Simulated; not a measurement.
A structure of bcc Mo (0 0 1) on antifluorite Mg2Si (0 0 1) (film strained to the substrate, started from cuts of the bulks and a machine-learned relaxation; slabs Mg10Si6 and Mo12, which can lie off the formulas) off equilibrium:

```yaml
crystal:
  lattice:
    - [4.49948, 0.00000, -0.11495]
    - [0.00000, 4.49948, 0.03285]
    - [-2.99380, 1.70840, 26.25401]
  atoms:
    - { symbol: Mg, position: [0.51009, 0.04515, 0.07941] }
    - { symbol: Mg, position: [0.00152, 0.51466, 0.07693] }
    - { symbol: Mg, position: [0.66379, 0.89593, 0.32012] }
    - { symbol: Mg, position: [0.16975, 0.39754, 0.32170] }
    - { symbol: Mg, position: [0.08796, 0.44685, 0.19835] }
    - { symbol: Mg, position: [0.59292, 0.94319, 0.19888] }
    - { symbol: Mg, position: [0.96419, 0.80901, 0.55573] }
    - { symbol: Mg, position: [0.39318, 0.30524, 0.56930] }
    - { symbol: Mg, position: [0.26764, 0.34937, 0.44611] }
    - { symbol: Mg, position: [0.75631, 0.85461, 0.44048] }
    - { symbol: Si, position: [0.05174, 0.98066, 0.13849] }
    - { symbol: Si, position: [0.43737, 0.60830, 0.01563] }
    - { symbol: Si, position: [0.21429, 0.87443, 0.38197] }
    - { symbol: Si, position: [0.63114, 0.41984, 0.26022] }
    - { symbol: Si, position: [0.60491, 0.78520, 0.62465] }
    - { symbol: Si, position: [0.82329, 0.33029, 0.50274] }
    - { symbol: Mo, position: [0.20943, 0.24299, 0.72936] }
    - { symbol: Mo, position: [0.70512, 0.74291, 0.72906] }
    - { symbol: Mo, position: [0.15082, 0.76858, 0.66871] }
    - { symbol: Mo, position: [0.66853, 0.26597, 0.67221] }
    - { symbol: Mo, position: [0.29789, 0.19229, 0.84974] }
    - { symbol: Mo, position: [0.79774, 0.69252, 0.84951] }
    - { symbol: Mo, position: [0.25170, 0.71797, 0.78975] }
    - { symbol: Mo, position: [0.75243, 0.21772, 0.79021] }
    - { symbol: Mo, position: [0.39232, 0.13526, 0.96918] }
    - { symbol: Mo, position: [0.89560, 0.64292, 0.96852] }
    - { symbol: Mo, position: [0.34677, 0.66479, 0.91071] }
    - { symbol: Mo, position: [0.84559, 0.16647, 0.91039] }
```

Computed with PBE (plane waves to 420 eV, PAW). Spin–orbit coupling is left out; the runs are not spin-polarised. Its k-point mesh 7×7×1, Fermi–Dirac width 0.05 eV.

### Question
What forces act on the atoms (eV/Å, in the order given), and what is the pressure?

### Answer
| atom | Fx | Fy | Fz |
|---|---|---|---|
| Mg1 | -0.050 | -0.013 | 0.246 |
| Mg2 | -0.067 | 0.009 | 0.324 |
| Mg3 | 0.044 | 0.005 | 0.025 |
| Mg4 | 0.070 | 0.007 | 0.003 |
| Mg5 | -0.005 | 0.030 | 0.198 |
| Mg6 | 0.031 | 0.069 | 0.158 |
| Mg7 | -0.135 | 0.002 | -0.085 |
| Mg8 | 0.043 | 0.001 | -0.258 |
| Mg9 | 0.015 | 0.016 | -0.395 |
| Mg10 | 0.127 | -0.011 | -0.124 |
| Si11 | -0.070 | 0.055 | 0.043 |
| Si12 | 0.000 | 0.017 | -0.232 |
| Si13 | 0.045 | 0.006 | 0.025 |
| Si14 | -0.031 | 0.048 | -0.082 |
| Si15 | 0.040 | 0.004 | 0.311 |
| Si16 | 0.104 | -0.011 | 0.028 |
| Mo17 | -0.190 | 0.003 | -0.681 |
| Mo18 | 0.002 | 0.004 | -0.014 |
| Mo19 | -0.341 | -0.015 | 0.784 |
| Mo20 | 0.117 | -0.008 | 0.539 |
| Mo21 | 0.038 | 0.010 | -0.270 |
| Mo22 | 0.002 | -0.047 | -0.176 |
| Mo23 | 0.114 | -0.009 | 0.240 |
| Mo24 | -0.042 | -0.005 | 0.233 |
| Mo25 | -0.025 | -0.214 | -0.762 |
| Mo26 | 0.041 | 0.088 | -0.697 |
| Mo27 | 0.019 | 0.010 | -0.030 |
| Mo28 | 0.102 | -0.051 | 0.648 |

Pressure: -1.01 GPa.
